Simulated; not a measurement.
zinc blende BeTe, (110) cell, strained to GaP (held in plane at the lattice of GaP): strain -2.77 and -2.81 % in plane, +1.48 % along the normal after relaxing.

```xyz
4
Lattice="3.8939 0.0000 0.0000 0.0000 5.5049 0.0000 0.0000 0.0000 4.0642" Properties=species:S:1:pos:R:3 pbc="T T T"
Be     0.0000    -0.0161     0.0000
Te     1.9469     1.3923     0.0000
Be     1.9469     2.7364     2.0321
Te     0.0000     4.1448     2.0321
```

Levels used, each named beside its values: PBE (plane waves to 420 eV, PAW); PBE with spin-orbit coupling (plane waves to 420 eV, PAW); HSE06 (plane waves to 420 eV, PAW); HSE06 with spin-orbit coupling (plane waves to 420 eV, PAW). Geometries and values that name no level are of the first. Values not marked SOC have no spin–orbit coupling. Its k-point mesh 8×6×8, Fermi–Dirac width 0.01 eV. HSE06 ran on meshes of its own (5×4×5, 4×3×4); its edges and gaps are taken over the mesh and over extra points off it, mostly where PBE has its edges.

All levels ran on one geometry.

```
level       mesh  gap (eV)  valence edge over the mean potential (eV)  conduction edge (eV)
---------  -----  --------  -----------------------------------------  --------------------
PBE        8×6×8      1.58                                       1.37                  2.95
HSE06      5×4×5       ___                                        ___                   ___
PBE+SOC    8×6×8      1.32                                       1.64                  2.95
HSE06+SOC  4×3×4       ___                                        ___                   ___
```

Question: Some entries are withheld; supply them.

Answer: 
- HSE06, gap (eV): 2.23
- HSE06, valence edge over the mean potential (eV): 0.93
- HSE06, conduction edge (eV): 3.16
- HSE06+SOC, gap (eV): 1.96
- HSE06+SOC, valence edge over the mean potential (eV): 1.22
- HSE06+SOC, conduction edge (eV): 3.17
